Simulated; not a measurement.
**Worked example: self-consistent single point of FeCu2SiSe4 (I-42m, 8 atoms in the cell) in the unnamed code**

Computed with PBEsol, PAW files made with PBE (plane waves; the unnamed code).

Input as run:

Unnamed-code input:
```yaml
# FeCu2SiSe4
crystal:
  lattice:
    - [-2.793525, 2.793525, 5.519645]
    - [2.793525, -2.793525, 5.519645]
    - [2.793525, 2.793525, -5.519645]
  atoms:
    - { symbol: Fe, position: [0.000000, 0.000000, 0.000000], spin: 4.0 }
    - { symbol: Si, position: [0.500000, 0.500000, 0.000000] }
    - { symbol: Cu, position: [0.250000, 0.750000, 0.500000] }
    - { symbol: Cu, position: [0.750000, 0.250000, 0.500000] }
    - { symbol: Se, position: [0.866260, 0.381120, 0.000000] }
    - { symbol: Se, position: [0.618880, 0.618880, 0.485140] }
    - { symbol: Se, position: [0.381120, 0.866260, 0.000000] }
    - { symbol: Se, position: [0.133740, 0.133740, 0.514860] }
kpoints:
  mp_grid:
    grid: [4, 4, 4]
hamiltonian:
  xc: pbesol
  pseudopotentials:
    paw: { folder: ./paw }
    kind: paw
magnetization:
  spin_polarized: true
scf:
  occupations:
    method: methfessel_paxton
    width: 0.05
output:
  forces: true
  eigenvalues: true
  stress: true
```

Log, with long lists cut:

```
WARN basis.ecutwfc = 420 eV, the default
WARN dft: RAYON_NUM_THREADS=1 ignored (pool sized by the plan → 1); use --threads N
Pseudopotentials: kind: paw
Pseudopotential: Fe, paw, valence charge 16
Pseudopotential: Si, paw, valence charge 4
Pseudopotential: Cu, paw, valence charge 19
Pseudopotential: Se, paw, valence charge 16
Crystal: 8 atoms, lattice volume = 172.296 Å³
Basis set: ecut = 420 eV, 3411 PW (Γ), exchange–correlation on 96×96×96 points (8 copies of the dense FFT grid, shifted against one another)
Bands: 76, of which v1, the nominal top of the filled ones, is band 61 counted from 1 (60 counted from 0)
Symmetry: 8 space group operations
Space group: I-42m (ITA 121), of the structure as read, at distance tolerance 5.6e-5 Å
Magnetic group: BNS 121.327 (UNI 987), of the structure as read, at distance tolerance 5.6e-5 Å
k-points: 13 of 64 (time reversal used)
PAW frozen core: Fe, regenerated for the run's functional, and the local potential with it
PAW frozen core: Si, regenerated for the run's functional, and the local potential with it
PAW frozen core: Cu, regenerated for the run's functional, and the local potential with it
PAW frozen core: Se, regenerated for the run's functional, and the local potential with it
Initial density: superposition of atomic densities (chi_scale 0.1, normalization cell, long waves kept (reshape's long-wave potential 0.03 eV rms))
Starting moments: Σ|m| = 4 μB on 1 of 8 sites
Initial wavefunctions: pseudopotential atomic-orbital guess
Eigensolver: davidson
Functional: x = pbesol(κ = 0.804, μ = 0.12345679012345678), c = pbesol(β = 0.046)
SCF iter   1: F=—  HF=-39949.028055 eV  |F-HF|=—  |Δ(HF+E_count)|=         —  Δρ=1.60e-1 (↑1.16e-1 ↓1.60e-1)  dr2=1.10e2  dr2_m=4.11e0  M=2.115 μB ∫|m|=2.325 μB  β_m=0.30  ethr=3.10e-3  ⟨swp⟩=6.3  Hψ=7488  notcnv=0  defer=24
Mixer restart at iter 1: flushing history
all-band conjugate gradients solve this SCF's bands
preconditioner: auto → Kerker (q_TF=auto, 2.576 Å⁻¹)
spin=Collinear: Kerker preconditioning applied to the charge; magnetization (m = ρ↑ − ρ↓) channel mixes plain (no charge-response kernel on spin).
SCF iter   2: F=—  HF=-39950.766411 eV  |F-HF|=—  |Δ(HF+E_count)|=    1.74e0  Δρ=5.61e-2 (↑5.61e-2 ↓5.55e-2)  dr2=1.11e1  dr2_m=5.22e-2  M=4.000 μB ∫|m|=4.010 μB  β_m=0.27  ethr=3.10e-3  ⟨swp⟩=4.0  Hψ=5079  notcnv=0  defer=204
   [... lines left out ...]
SCF iter  16: F=—  HF=-39946.360107 eV  |F-HF|=—  |Δ(HF+E_count)|=   2.82e-4  S|Δr|=    0.00e0  Δρ=3.71e-5 (↑1.96e-5 ↓3.71e-5)  dr2=2.98e-6  dr2_m=3.32e-7  M=3.943 μB ∫|m|=3.977 μB  β_m=0.75  ethr=4.74e-8  ⟨swp⟩=2.6  Hψ=3438  notcnv=0  defer=233
SCF iter  17: F=—  HF=-39946.360108 eV  |F-HF|=—  |Δ(HF+E_count)|=   8.78e-7  S|Δr|=    0.00e0  Δρ=2.12e-5 (↑2.12e-5 ↓1.88e-5)  dr2=1.70e-6  dr2_m=4.32e-8  M=3.943 μB ∫|m|=3.977 μB  β_m=0.62  ethr=2.44e-9  ⟨swp⟩=2.0  Hψ=3294  notcnv=0  defer=233
SCF iter  18: F=—  HF=-39946.360108 eV  |F-HF|=—  |Δ(HF+E_count)|=   2.04e-7  S|Δr|=    0.00e0  Δρ=1.40e-5 (↑6.89e-6 ↓1.40e-5)  dr2=5.75e-7  dr2_m=3.31e-8  M=3.943 μB ∫|m|=3.977 μB  β_m=0.53  ethr=1.40e-9  ⟨swp⟩=2.0  Hψ=3326  notcnv=0  defer=233
SCF iter  19: F=-39946.360108 eV  HF=-39946.360108 eV  |F-HF|=2.62e-9  |Δ(HF+E_count)|=   6.14e-8  S|Δr|=    0.00e0  Δρ=3.89e-6 (↑2.85e-6 ↓3.89e-6)  dr2=7.21e-8  dr2_m=6.46e-9  M=3.943 μB ∫|m|=3.977 μB  ethr=8.20e-11  ⟨swp⟩=10.7  Hψ=9525  notcnv=0
SCF 1 converged in 19 iterations: F = -39946.360108 eV  dr2 = 7.21e-8
the last iteration of the SCF fills more bands at one k-point than at another: 61 at σ=↑ k=0 and 63 at σ=↑ k=1 …
Stability not checked (fill_not_monotonic)
SCF converged after 19 iterations
Magnetization: 3.9427 μB (62.9714 up, 59.0286 down)
Absolute magnetization: 3.9710 μB (∫|ρ↑−ρ↓|, with the PAW one-centre terms)
Spin contamination: 0.0566 ħ² per cell (⟨S²⟩ above its minimum at these occupations)
Per-site moments (μB) at R_I (Å): [(3.0741986198917974, 1.0105592436454383), (0.009049908006366705, 0.9707223350116917), (0.08201156753220301, 0.9976713693015229), (0.0820115675322031, 0.9976713693015229), (0.05267310823443632, 0.9707223350116919), [...]
Free energy (F): -39946.360108 eV
Harris-Foulkes:  -39946.360108 eV  (|F-HF|=2.62e-9)
Internal energy: -39946.360947 eV  (E = F + TS)
E sigma→0 (E₀):  -39946.360318 eV
Entropy (-TS):   0.000839 eV (0.105 meV/atom)
Fermi energy:    8.385204 eV
Step filling:    the computed levels leave a gap of 0.0000 eV = 0.0 smearing widths
--- Per-component energies (eV) ---
  E_band       = -2936.643349
  E_kinetic    = 1328.905960
  E_local      = -26465.477217  (includes V_loc(G=0)·N_el)
  E_nonlocal   = 707.526251
  E_hartree    = 12398.653290
  E_xc         = -634.717377
  E_vxc        = -720.158770  (∫ρ·V_xc dr)
  E_paw        = -13764.314960  (= ΣΔE_a)
  E_vpaw       = -2584.741536  (= ΣTr[D̂ρ^β])
  E_aug_tail   = -0.000516  (compensation charges beyond the density's cutoff)
  E_ewald      = -13521.593355
  E_core_change = 4.656975  (= ΣΔE_core)
  E_smearing   = 0.000839  (= −TS)
  E_closure    = 0.000000  (closes the sum)
   [... lines left out ...]
--- Stress (GPa, compression-positive) ---
       -3.640096       0.000000       0.000000
        0.000000      -3.640096       0.000000
        0.000000       0.000000      -3.554669
  P = ⅓ Tr σ = -3.6116 GPa (-36.116 kbar)
  The stress holds the Pulay correction. Without it, at fixed plane waves, as pw.x and ABINIT print it: P = -3.6585 GPa
--- Band table (eV; the first three rows and the last of 26) ---
  k-point 0 ↑: bands = ["-103.3174", "-103.3174", "-80.3440", "-60.8777", "-60.8777", "-60.8776", "-60.8776", "-60.8403", "-60.8403", "-46.8328", "-46.8328", "-45.9517", "-39.7834", "-39.7831", "-39.7829", "-39.7829", "-39.7501", "-39.7498", [...]
  k-point 1 ↑: bands = ["-103.3174", "-103.3174", "-80.3440", "-60.8777", "-60.8776", "-60.8776", "-60.8776", "-60.8403", "-60.8403", "-46.8328", "-46.8328", "-45.9517", "-39.7833", "-39.7831", "-39.7830", "-39.7830", "-39.7500", "-39.7499", [...]
  k-point 2 ↑: bands = ["-103.3174", "-103.3174", "-80.3440", "-60.8777", "-60.8777", "-60.8776", "-60.8776", "-60.8403", "-60.8403", "-46.8328", "-46.8328", "-45.9517", "-39.7833", "-39.7831", "-39.7830", "-39.7830", "-39.7500", "-39.7498", [...]
  k-point 12 ↓: bands = ["-103.2292", "-103.2292", "-76.8545", "-60.7909", "-60.7909", "-60.7908", "-60.7908", "-60.7552", "-60.7552", "-43.2308", "-43.2308", "-42.9082", "-39.7733", "-39.7726", "-39.7725", "-39.7725", "-39.7388", "-39.7383", [...]
```

The run converged in 19 iterations.

The starting cell comes from a database of computed structures (which also holds hypothetical and non-ambient phases and stackings), without a prior relaxation at this level. With one magnetic atom in the cell only a parallel order is possible. With a pressure of about -4 GPa the cell is away from its equilibrium volume at this level. The unnamed code's pressure includes its estimate of the finite-basis (Pulay) stress.
